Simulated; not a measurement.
Structures of equal composition on the (111) surface of silicon: Ge on all surface atoms, Cl on every dangling bond; Ge on all atoms bonded under the surface atoms, Cl on every dangling bond. The slabs share one bottom face, and each structure is named by its start. These are constructed structures in small cells; real faces may alloy, dewet or reconstruct in larger ones, and not all known structures of the face are among them. Slabs of about 14 Å, Fermi-Dirac smearing of 0.025 eV. Bottom of the slabs: built like the top, H on every dangling bond, free. Relaxed from the named starts with such symmetry as they have, on meshes of like density; energies extrapolated to zero smearing; spin only where a row says so; no spin-orbit coupling, no U. Brackets mark spin-polarised runs, whose order is one that fits the cell. Where a second, spin-polarised start was run, the lower counts.

Calculation: PBE (plane waves to 420 eV, PAW).

Problem. Order them by energy per 1x1 cell (lowest first) at the level PBE.

Solution. Ge on all atoms bonded under the surface atoms, Cl on every dangling bond (0.000 eV), Ge on all surface atoms, Cl on every dangling bond (0.367 eV)
